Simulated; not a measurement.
The reference is Nb in the bcc (W type) structure (space group Im-3m, No. 229; a = 3.304 Å; relaxed with 0.1 eV smearing).

Structures relaxed with r2SCAN, spin-orbit coupling left out.

Base:

Simulated powder pattern, Mo Kα, λ = 0.71073 Å (kinematic, ideal powder, no thermal factors, no anomalous dispersion; the 10 strongest lines at most, above 2 %, up to 2θ = 40°):

```csv
2θ (°),I/Imax (%),hkl
17.50,100,(110)
24.84,18,(200)
30.55,39,(211)
35.42,12,(220)
39.76,17,(310)
```

One thing is altered: every lattice vector is stretched by 0.50 %; the atoms relax in the strained cell.

Problem. Predict the new powder pattern.

Solution. 
Simulated powder pattern, Mo Kα, λ = 0.71073 Å (kinematic, ideal powder, no thermal factors, no anomalous dispersion; the 10 strongest lines at most, above 2 %, up to 2θ = 40°):

```json
[
 {"2θ (°)": "17.41", "I/Imax (%)": "100", "hkl": "(110)"},
 {"2θ (°)": "24.72", "I/Imax (%)": "18", "hkl": "(200)"},
 {"2θ (°)": "30.39", "I/Imax (%)": "39", "hkl": "(211)"},
 {"2θ (°)": "35.23", "I/Imax (%)": "12", "hkl": "(220)"},
 {"2θ (°)": "39.56", "I/Imax (%)": "17", "hkl": "(310)"}
]
```

The indices refer to the base's conventional cell; one index is shown for lines that coincide.

No phonon test of stability was made. All final runs are without spin polarisation.
